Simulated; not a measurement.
# Lu, response to strain

The reference is Lu in the hcp (Mg type) structure (space group P6_3/mmc, No. 194; a = 3.443 Å, c = 5.367 Å; relaxed with 0.1 eV smearing).

Strains are applied to the cell and any free atomic positions relax.

The values are results of PBEsol (PAW, no spin-orbit coupling), not measurements.

Notes on the quantities. energy relative to the base: free energy F.

```csv
isotropic strain (%),energy relative to the base (meV/atom)
-3,37.0
-2.5,?
-2,16.1
-1.5,8.9
-0.5,1.0
0,0.0
1,3.7
2.5,22.5
3,32.1
```

Fit ΔE = Aε² + Bε³ (ε in %) to the rows shown and predict the withheld row.

Least squares on the printed values gives A = 3.84 and B = -0.091 meV/atom (largest residual 0.1 meV/atom); this predicts 25.4 meV/atom, and the run gives 25.4 meV/atom, in agreement.

Stability against distortions was not tested.
